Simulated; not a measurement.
Take BaTiO3 in the cubic perovskite structure (space group Pm-3m, No. 221; a = 4.019 Å) as the base. Axes: x, y, z lie along the cube axes.

Structures relaxed with PBE/PAW, scalar-relativistic without spin-orbit coupling, earlier PAW set.

Base:

Simulated powder pattern, Co Kα, λ = 1.79026 Å (kinematic, ideal powder, no thermal factors, no anomalous dispersion; the 8 strongest lines at most, above 2 %, up to 2θ = 90°):

```csv
2θ (°),I/Imax (%),hkl
25.74,19,(100)
36.71,100,(110)
45.38,25,(111)
52.90,34,(200)
59.73,9.7,(210)
66.12,37,(211)
78.08,20,(220)
89.54,18,(310)
```

It is then changed as follows: the symmetric strain tensor [-0.0075 -0.0065 -0.0033; -0.0065 0.0007 0.0013; -0.0033 0.0013 -0.0087], atoms relaxed at fixed cell.

### Question
How do the reflections move or split?

### Answer

Simulated powder pattern, Co Kα, λ = 1.79026 Å (kinematic, ideal powder, no thermal factors, no anomalous dispersion; the 8 strongest lines at most, above 2 %, up to 2θ = 90°):

```tsv
2θ (°)	I/Imax (%)	hkl
36.60	100	(1 -1 0)
36.82	98	(011)
36.90	98	(1 0 -1)
36.92	98	(0 1 -1)
37.10	96	(110)
37.15	96	(101)
52.86	67	(020)
53.33	65	(200)
```

The indices refer to the base's conventional cell; one index is shown for lines that coincide. The space group is now P-1 (No. 2).

Whether these cells are dynamically stable was not tested. The final runs are not spin-polarised. Many cubic perovskites are stable only at high temperature; tilts and polar distortions were not tested. This is not the structure that BaTiO3 has at room temperature and ambient pressure.
